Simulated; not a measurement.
Cs2O (R-3m, No. 166), treated with r²SCAN+rVV10 (PAW).

Run with plane-wave cutoff 560 eV, 10×10×10 k mesh, Fermi–Dirac smearing 0.01 eV, scalar-relativistic PAW data made under PBE.

Cell (relaxed at this level):

Space group R-3m, hexagonal axes (No. 166); a = b = 4.132 Å, c = 19.418 Å, α = β = 90.00°, γ = 120.00°

```csv
atom,site,symmetry,x,y,z
Cs,6c,3m,0.0000,0.0000,0.2553
O,3a,-3m,0.0000,0.0000,0.0000
```
(The calculation used a cell of 3 atoms; values per cell refer to that cell.)

### Question
What does this level give for the band gap?

### Answer

- band gap = 1.57 eV (on the SCF k mesh)

Spin–orbit coupling is not included.

Static lattice: no zero-point or thermal effects.

The result took about 4 core-minutes (a rough figure).
